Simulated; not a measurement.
## AlAs: response to strain

The parent structure is AlAs in the zinc blende structure (space group F-43m, No. 216; a = 5.674 Å). Axes: x, y, z lie along the cube axes.

Strains are applied to the cell and any free atomic positions relax; under biaxial strain the out-of-plane vector relaxes too.

The values are results of PBEsol/PAW, spin-orbit coupling left out, earlier PAW set, not measurements.

Candidates:
(a) biaxial strain +3.74 %, plane normal [001], relaxed out of plane
(b) tensor shear ε_xy = −1.81 %
(c) tensor shear ε_yz = −0.72 %
(d) biaxial strain +3.56 %, plane normal [111], relaxed out of plane

Notes on the quantities. energy relative to the base: free energy F.

Question: Order them by energy relative to the base, lowest first.

Answer: (c) tensor shear ε_yz = −0.72 % (+0.8 meV/atom), (b) tensor shear ε_xy = −1.81 % (+4.8 meV/atom), (a) biaxial strain +3.74 %, plane normal [001], relaxed out of plane (+20 meV/atom), (d) biaxial strain +3.56 %, plane normal [111], relaxed out of plane (+27 meV/atom)

No phonon test of stability was made.
